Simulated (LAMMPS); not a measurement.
Consider a symmetric tilt boundary about [001] in Pt (fcc), boundary plane (850) of one grain on (8-50) of the other (0 K).

All values are model results, not measurements: classical force field (static), pair style eam, the elements' _u3.eam files (universal-3 set of Foiles, Baskes and Daw), run in LAMMPS.

Starting crystal:

Pt is taken in the cubic space group Fm-3m (No. 225), the fcc (Cu type) structure, Pearson symbol cF4. Lattice parameters: a = 3.9200 Å, b = 3.9200 Å, c = 3.9200 Å, α = 90.00°, β = 90.00°, γ = 90.00°. Pt on 4a has 12 Pt at 2.772 Å (cuboctahedral). (Neighbours: up to the widest gap in distance over summed covalent radii, below 1.35, at either atom.)

Q: Estimate the disorientation (full cubic symmetry) and the largest excess energy of an atom for this model.

A: disorientation (full cubic symmetry): 25.99 °; largest excess energy of an atom: 0.42 eV.
